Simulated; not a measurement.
A frame of ab initio MD of amorphous Ta20O54 on rock-salt TiN (001) on the last leg of its preparation, 1050 fs into this leg, kinetic temperature 1160 K, at a set volume. The leg lasts 1.1 ps and starts with fresh velocities, so the frame isn't in equilibrium. It is a model cell: composition and starting density were chosen by hand.

```
Ta10Ti18N18O27
1.0
    9.00900     0.00000     0.00000
    0.00000     9.00900     0.00000
    0.00000     0.00000    21.59457
N Ti Ta O
36 36 20 54
Direct
  0.12339   0.18420   0.00834
  0.12259   0.53973   0.00355
  0.12333   0.85710   0.01957
  0.45826   0.19524   0.01222
  0.46611   0.51219   0.01738
  0.46262   0.86014   0.01114
  0.79535   0.17600   0.01816
  0.78787   0.54363   0.00996
  0.80324   0.86061   0.00291
  0.99161   0.02801   0.10918
  0.96140   0.37625   0.11009
  0.96334   0.68344   0.10482
  0.31196   0.02530   0.11258
  0.28171   0.35420   0.10967
  0.28596   0.70618   0.10863
  0.62696   0.99683   0.10222
  0.63779   0.35077   0.10412
  0.61956   0.69125   0.11561
  0.13660   0.18291   0.21505
  0.12134   0.53090   0.21632
  0.14237   0.85660   0.21933
  0.46872   0.17877   0.21229
  0.46509   0.51671   0.20715
  0.46440   0.85581   0.20362
  0.81449   0.19097   0.20733
  0.80737   0.51583   0.21601
  0.81586   0.84704   0.20537
  0.98380   0.00204   0.31619
  0.95880   0.35069   0.30377
  0.96297   0.67161   0.30527
  0.29755   0.01241   0.31183
  0.28726   0.35316   0.30769
  0.29523   0.69900   0.31060
  0.62742   0.03399   0.31402
  0.63523   0.35366   0.30179
  0.64591   0.69581   0.31114
  0.94876   0.01962   0.01873
  0.95959   0.35199   0.00729
  0.96735   0.71733   0.00255
  0.28837   0.03115   0.00429
  0.27927   0.36162   0.01148
  0.31677   0.70989   0.01426
  0.61020   0.02348   0.01197
  0.62549   0.36766   0.02020
  0.63241   0.69385   0.99984
  0.16251   0.17466   0.12478
  0.13293   0.51277   0.10462
  0.13419   0.84887   0.10746
  0.48901   0.16310   0.11040
  0.45387   0.51094   0.11800
  0.46184   0.84910   0.10890
  0.82575   0.19435   0.10654
  0.78914   0.53078   0.11394
  0.79997   0.87643   0.11205
  0.98579   0.02463   0.21129
  0.95715   0.37226   0.21199
  0.97496   0.68285   0.21092
  0.31533   0.01739   0.21798
  0.29145   0.36760   0.21502
  0.29878   0.68679   0.20278
  0.64205   0.02445   0.20761
  0.64905   0.34157   0.21270
  0.62387   0.69116   0.21288
  0.13076   0.15709   0.30801
  0.10024   0.51015   0.32491
  0.14012   0.85143   0.31608
  0.45535   0.22791   0.31687
  0.44942   0.54039   0.31889
  0.47822   0.86665   0.30478
  0.80106   0.17806   0.30151
  0.77689   0.51995   0.32643
  0.80829   0.85515   0.30680
  0.67175   0.96981   0.82617
  0.27946   0.86743   0.77808
  0.64219   0.04604   0.41574
  0.96162   0.03827   0.58637
  0.84962   0.72583   0.68580
  0.96445   0.76871   0.82555
  0.03947   0.10513   0.74251
  0.54735   0.27920   0.75403
  0.12003   0.53969   0.55729
  0.56911   0.20994   0.58165
  0.33594   0.90011   0.57785
  0.44686   0.20375   0.91302
  0.96059   0.35006   0.44283
  0.77036   0.46744   0.88612
  0.33642   0.73581   0.44494
  0.30160   0.22517   0.47052
  0.19263   0.48676   0.72276
  0.19128   0.55284   0.91143
  0.99065   0.98401   0.44315
  0.74164   0.57173   0.56134
  0.49666   0.97446   0.62183
  0.61302   0.10717   0.49422
  0.06728   0.53281   0.40388
  0.18375   0.66607   0.49508
  0.45777   0.21340   0.40621
  0.16388   0.86211   0.40891
  0.16151   0.84958   0.84811
  0.80664   0.88338   0.40181
  0.37563   0.38356   0.75183
  0.83309   0.16296   0.40531
  0.28140   0.36310   0.91838
  0.62531   0.06095   0.90930
  0.47410   0.88368   0.81643
  0.66425   0.64869   0.92228
  0.66308   0.09622   0.75369
  0.89108   0.88259   0.63692
  0.03668   0.86210   0.73158
  0.98225   0.59776   0.71315
  0.20719   0.44920   0.63016
  0.83787   0.89782   0.87486
  0.94087   0.39174   0.91670
  0.30745   0.69555   0.73252
  0.95118   0.62613   0.59358
  0.14270   0.23653   0.40295
  0.24952   0.05804   0.74426
  0.97428   0.15509   0.66105
  0.45774   0.82039   0.50441
  0.17515   0.00688   0.61360
  0.31243   0.70012   0.60670
  0.76532   0.43430   0.40943
  0.07735   0.32075   0.75019
  0.98354   0.87971   0.51684
  0.61990   0.38910   0.55334
  0.33690   0.67305   0.92792
  0.91240   0.12931   0.80528
  0.00913   0.69215   0.91833
  0.97110   0.15236   0.50030
  0.89006   0.43821   0.52229
  0.21004   0.54451   0.82625
  0.41949   0.56049   0.41434
  0.74758   0.10306   0.58333
  0.68655   0.37561   0.80500
  0.53189   0.26505   0.66187
  0.88133   0.58710   0.83514
  0.69360   0.60292   0.65524
  0.36660   0.22757   0.54994
  0.60109   0.35206   0.92696
  0.17816   0.39243   0.48600
  0.49792   0.88938   0.39519
  0.69309   0.72959   0.52206
  0.46229   0.18663   0.82510
  0.32137   0.04103   0.91804
  0.20779   0.03529   0.48366
  0.75932   0.81826   0.76976
```

Method: PBE, scalar-relativistic without spin-orbit coupling (plane waves to 420 eV, PAW). Sampling: the zone centre alone; Fermi-Dirac width 0.1 eV; no spin polarisation. One k-point is coarse where levels lie close to the Fermi energy, as here: forces can move by some tenths of an eV/Å on a denser mesh.

What forces act on the atoms?


```csv
atom,Fx,Fy,Fz
N1,-0.12,0.77,0.45
N2,0.82,-1.71,2.08
N3,1.58,1.27,-1.82
N4,-0.36,-0.63,0.52
N5,-0.51,1.60,0.72
N6,0.35,0.63,0.04
N7,0.14,1.62,-1.08
N8,0.69,-2.23,1.84
N9,-1.08,0.24,1.39
N10,-1.64,-0.14,1.01
N11,0.02,-1.92,-0.48
N12,0.37,1.15,0.70
N13,-0.47,-0.68,-0.37
N14,2.19,-0.29,0.83
N15,2.26,-3.24,0.42
N16,1.37,2.08,2.16
N17,-0.23,-0.48,3.84
N18,1.38,-0.75,-0.64
N19,0.93,0.69,0.62
N20,2.19,-1.51,-1.03
N21,-0.50,-0.40,-1.39
N22,0.52,1.28,0.26
N23,0.10,0.54,2.15
N24,0.77,-0.30,1.74
N25,-0.47,-0.32,0.01
N26,-1.62,1.47,-0.76
N27,-1.35,1.19,1.11
N28,-2.16,1.57,-0.56
N29,0.07,-0.15,1.36
N30,-0.93,1.83,0.37
N31,0.26,1.24,-0.38
N32,0.48,1.17,0.32
N33,1.06,-1.64,0.28
N34,1.22,0.28,-1.37
N35,-0.83,0.44,1.33
N36,-1.48,-0.87,-0.02
Ti37,1.52,1.20,-0.89
Ti38,0.53,0.08,0.52
Ti39,-0.88,-2.27,0.47
Ti40,-0.92,-0.15,-0.20
Ti41,0.72,-0.71,1.17
Ti42,-1.19,-2.28,0.73
Ti43,2.56,-0.75,-2.36
Ti44,-0.06,0.59,-2.66
Ti45,0.76,-0.74,0.19
Ti46,-1.74,0.96,-2.05
Ti47,-1.62,1.78,-0.14
Ti48,-2.15,0.90,1.82
Ti49,-1.82,2.76,0.19
Ti50,-0.19,1.25,-2.44
Ti51,-0.06,-0.44,0.99
Ti52,-0.84,1.08,2.22
Ti53,0.17,1.11,-1.23
Ti54,0.79,-2.62,-0.06
Ti55,-1.66,-1.54,-0.71
Ti56,1.25,-1.66,-0.58
Ti57,-0.88,0.85,-0.29
Ti58,-0.60,0.28,-1.26
Ti59,-0.02,-0.42,-0.99
Ti60,-0.43,0.28,1.54
Ti61,0.01,-0.82,0.37
Ti62,-1.83,0.30,-1.75
Ti63,0.75,-0.56,-0.59
Ti64,1.18,2.78,0.55
Ti65,1.28,-0.05,-1.65
Ti66,1.00,-1.54,-0.64
Ti67,0.87,-2.09,-1.13
Ti68,-0.34,0.78,-0.53
Ti69,-0.15,0.03,0.89
Ti70,0.73,0.39,1.31
Ti71,0.63,-0.77,0.75
Ti72,0.41,-0.95,0.03
Ta73,-1.56,1.63,-1.12
Ta74,2.57,-0.80,-0.07
Ta75,-0.98,-1.70,-0.93
Ta76,-0.95,1.14,0.52
Ta77,-2.82,1.10,1.80
Ta78,-1.23,3.61,1.03
Ta79,-0.86,1.39,-1.27
Ta80,2.68,-1.10,0.21
Ta81,1.07,-0.53,2.46
Ta82,0.45,-3.81,1.56
Ta83,2.05,-1.95,1.84
Ta84,0.48,0.09,-2.00
Ta85,-2.02,0.69,-1.74
Ta86,-4.32,-0.26,0.18
Ta87,1.85,1.61,-2.96
Ta88,-0.67,-2.50,-2.65
Ta89,1.01,-0.66,1.86
Ta90,-3.51,-0.95,-2.52
Ta91,1.05,-0.85,-0.60
Ta92,-0.27,-1.22,2.76
O93,-1.91,-0.16,-1.61
O94,-0.89,-0.48,-0.56
O95,-1.33,-1.38,1.26
O96,-0.19,0.59,0.89
O97,0.26,-0.40,0.11
O98,-1.10,-0.84,-0.99
O99,-0.81,0.02,-0.45
O100,0.40,0.82,1.51
O101,-3.50,2.68,-1.53
O102,1.05,0.29,-0.28
O103,1.37,-1.96,0.27
O104,-0.29,-0.44,0.24
O105,0.14,-0.06,-0.25
O106,0.01,-0.59,-2.78
O107,-0.24,-0.95,0.37
O108,-0.45,0.70,-1.65
O109,0.19,0.92,3.29
O110,3.39,-2.84,1.42
O111,-1.22,0.20,0.76
O112,1.61,-1.42,-0.81
O113,1.12,-1.44,0.64
O114,-1.18,-0.95,-0.42
O115,-0.11,0.47,0.44
O116,-2.10,-1.33,-0.59
O117,0.70,0.18,0.40
O118,-0.71,0.15,-0.10
O119,-2.40,0.08,0.44
O120,-1.15,-0.28,-1.37
O121,-1.28,1.94,-1.57
O122,2.46,0.90,-0.54
O123,1.74,1.43,-0.87
O124,-0.91,0.35,-0.37
O125,0.65,3.67,-1.14
O126,2.44,2.36,-0.24
O127,-0.10,-1.38,0.50
O128,0.25,0.45,-0.87
O129,-0.40,1.29,0.81
O130,3.02,-0.58,-1.48
O131,-1.77,0.21,-2.27
O132,0.16,0.37,-0.42
O133,2.82,-0.02,0.92
O134,0.62,1.45,0.89
O135,0.51,0.51,1.65
O136,-0.23,-0.56,-2.53
O137,0.70,0.48,-1.73
O138,0.03,-0.19,1.16
O139,1.72,0.94,-0.93
O140,-1.39,0.91,2.99
O141,-0.98,-0.59,1.23
O142,0.44,-0.07,-0.63
O143,-0.70,0.04,0.50
O144,-1.39,-0.85,1.40
O145,2.43,1.28,0.79
O146,1.69,-1.70,-1.52
```
(forces in eV/Å)
